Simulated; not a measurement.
HfS2 (P-3m1), PBEsol+D3BJ with spin-orbit coupling, rigid bands: N_c = 5.26e19 cm⁻³ at 300 K and an electron conductivity mass of 0.399 mₑ along x (a = (3.55, 0.00, 0.00) Å; b = (-1.77, 3.07, 0.00) Å; c = (0.00, 0.00, 5.58) Å).

For 1e17 electrons per cm³ at 300 K, place the Fermi level, estimate the Seebeck coefficient of a parabolic band with constant τ, and give mobility and conductivity for τ = 50 fs.

The level lies k_BT ln(N_c/n) = 0.162 eV below the conduction-band minimum. S ≈ −(k_B/e)[ln(N_c/n) + 5/2] = -755 μV/K, against -750 μV/K from the full bands (mean over directions). μ = eτ/m = 220 cm²/(V·s) and σ = neμ = 3.53 S/cm. τ is assumed, not computed.

Band transport and this doping are assumed; polarons and phonon drag are left out. Geometry: cell and atoms relaxed with PBEsol+D3(BJ).

Computed structure with no diffraction record at hand here (it may be known, metastable or hypothetical): HfS2 (P-3m1). PBEsol with a dispersion correction tends to overbind, so the cell can be several per cent short, in bad cases over ten, which usually narrows a gap: HfS2 (P-3m1).
